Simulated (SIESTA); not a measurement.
Input and output of a self-consistent single point for Sb2S3 (Pnma, 20 atoms in the cell) (SIESTA).

Level of theory: SIESTA with GGA PBE, numerical atomic orbitals TZP, PseudoDojo PBE standard norm-conserving potentials (rewritten from UPF to PSML).

```
CELL_PARAMETERS angstrom
     11.67858     0.00000     0.00000
      0.00000     3.80513     0.00000
      0.00000     0.00000    11.25006
ATOMIC_POSITIONS crystal
  Sb 0.85735 0.75000 0.46558
  Sb 0.14265 0.25000 0.53442
  Sb 0.64265 0.25000 0.96558
  Sb 0.35735 0.75000 0.03442
  Sb 0.96694 0.25000 0.17308
  Sb 0.03306 0.75000 0.82692
  Sb 0.53306 0.75000 0.67308
  Sb 0.46694 0.25000 0.32692
  S  0.87593 0.75000 0.06147
  S  0.12407 0.25000 0.93853
  S  0.62407 0.25000 0.56147
  S  0.37593 0.75000 0.43853
  S  0.04854 0.75000 0.37923
  S  0.95146 0.25000 0.62077
  S  0.45146 0.25000 0.87923
  S  0.54854 0.75000 0.12077
  S  0.30025 0.25000 0.18855
  S  0.69975 0.75000 0.81145
  S  0.19975 0.75000 0.68855
  S  0.80025 0.25000 0.31145
```

Reference input (self-consistent single point, DFT, GGA PBE, numerical atomic orbitals TZP, PseudoDojo PBE standard norm-conserving potentials (rewritten from UPF to PSML)): XC.functional = GGA; XC.authors = PBE; potentials = PseudoDojo PBE standard; PAO.BasisSize = TZP; PAO.EnergyShift = 0.01 Ry; MeshCutoff = 400 Ry; kgrid.MonkhorstPack = 2 5 2; OccupationFunction = MP; OccupationMPOrder = 0; ElectronicTemperature = 10 meV; MaxSCFIterations = 150; SCF.Mixer.Method = Pulay. This run's input differs from it in these lines:

```diff
@@ -47,3 +47,3 @@
     2   0   0  0.0
-    0   5   0  0.0
+    0   4   0  0.0
     0   0   2  0.0
```

The program printed (abridged):

```
        iscf     Eharris(eV)        E_KS(eV)     FreeEng(eV)     dDmax    Ef(eV) dHmax(eV)
   scf:    1   -23372.940726   -23373.918439   -23373.918439  0.919295 -3.921552  5.934160
   scf:    2   -23384.424785   -23380.348395   -23380.348395  0.064642 -3.880087  2.846515
   scf:    3   -23381.832067   -23381.282787   -23381.282787  0.034933 -3.313767  1.140117
   scf:    4   -23381.466621   -23381.387216   -23381.387216  0.012041 -3.618077  0.538134
   scf:    5   -23381.458980   -23381.429055   -23381.429055  0.011045 -3.929834  0.071861
   scf:    6   -23381.430667   -23381.429976   -23381.429976  0.001946 -3.963450  0.014867
   scf:    7   -23381.430368   -23381.430204   -23381.430204  0.001325 -3.968788  0.009326
   scf:    8   -23381.430250   -23381.430232   -23381.430232  0.000598 -3.971726  0.002154
   scf:    9   -23381.430241   -23381.430238   -23381.430238  0.000230 -3.972646  0.001005
   scf:   10   -23381.430240   -23381.430239   -23381.430239  0.000142 -3.973105  0.000203
   scf:   11   -23381.430239   -23381.430239   -23381.430239  0.000024 -3.973161  0.000075
   scf:   12   -23381.430239   -23381.430239   -23381.430239  0.000010 -3.973167  0.000039
   scf:   13   -23381.430239   -23381.430239   -23381.430239  0.000002 -3.973169  0.000023
SCF Convergence by DM+H criterion
max |DM_out - DM_in|         :     0.0000022842
max |H_out - H_in|      (eV) :     0.0000225635
SCF cycle converged after 13 iterations

Using DM_out to compute the final energy and forces

siesta: E_KS(eV) =           -23381.4302

siesta: E_KS - E_eggbox =    -23381.4302

siesta: Atomic forces (eV/Ang):
     1   -0.712983   -0.000000    0.518841
     2    0.712986   -0.000000   -0.518835
     3    0.712983    0.000000    0.518837
   [... 17 lines left out ...]
   Tot   -0.000000   -0.000000    0.000000
   Max    1.099704
   Res    0.547726    sqrt( Sum f_i^2 / 3N )
   Max    1.099704    constrained

Stress tensor Voigt[x,y,z,yz,xz,xy] (kbar):      -41.13      -43.84      -33.80        0.00       -0.00       -0.00
(Free)E + p*V (eV/cell)   -23369.0759
Target enthalpy (eV/cell)   -23381.4302

   [... lines left out ...]
siesta: FreeEng =    -23381.430239
   [... lines left out ...]
siesta:    -0.025674   -0.000000   -0.000000
siesta:    -0.000000   -0.027363    0.000000
siesta:    -0.000000    0.000000   -0.021098

siesta: Cell volume =        499.935698 Ang**3

siesta: Pressure (static):
siesta:                Solid            Molecule  Units
siesta:           0.00026915          0.00025733  Ry/Bohr**3
siesta:           0.02471187          0.02362686  eV/Ang**3
siesta:          39.59278662         37.85441053  kBar
```

The run converged in 13 iterations. Against the reference run the free energy goes down by 1.2 meV/atom, the pressure hardly changes (4.00 to 3.96 GPa), the largest force goes from 1.131 to 1.112 eV/Å and the gap on the mesh hardly changes (1.279 to 1.283 eV).

The starting cell comes from a database of computed structures (which also holds hypothetical and non-ambient phases and stackings), without a prior relaxation at this level. Its lattice was rescaled by a random factor within 2.5 % of one. Spin-orbit coupling is off. Values carry the incompleteness of an atom-centred basis. With a pressure of about 4 GPa the cell is away from its equilibrium volume at this level. Forces in this geometry exceed 1 eV/Å.

Cost on one core of a shared machine: roughly 90 s.
